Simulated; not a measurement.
```xyz
22
Lattice="3.8516 0.0000 0.0000 -1.9258 3.3356 0.0000 0.0000 0.0000 34.9433" Properties=species:S:1:pos:R:3 pbc="T T T"
Si     0.0000     0.0000    -0.0065
Si     0.0000     0.0000     2.3592
Si     0.0000     2.2237     3.1571
Si     0.0000     2.2237     5.5402
Si     0.0000     0.0000     6.3404
Si     0.0000     0.0000     8.7211
Si     0.0000     2.2237     9.5220
Si     0.0000     2.2237    11.9033
Si     0.0000     0.0000    12.7044
Si     0.0000     0.0000    15.0857
Si     0.0000     2.2237    15.8868
Si     0.0000     2.2237    18.2681
Si     0.0000     0.0000    19.0691
Si     0.0000     0.0000    21.4505
Si     0.0000     2.2237    22.2513
Si     0.0000     2.2237    24.6321
Si     0.0000     0.0000    25.4323
Si     0.0000     0.0000    27.8154
Si     0.0000     2.2237    28.6132
Si     0.0000     2.2237    30.9789
Si     0.0000     4.4474    31.7741
Si     0.0000     4.4474    34.1416
```

Calculation: PBE (plane waves to 420 eV, PAW). Spin–orbit coupling is left out; PBE gaps are too small against experiment. Its k-point mesh 9×9×2, Fermi–Dirac width 0.01 eV.

This stack holds a planar fault. Which, and at what energy?

1 × E fault in 2H of Si (in a parent form that need not be the stable one), layers chhhhhhhhcc; about -93 mJ/m² each.
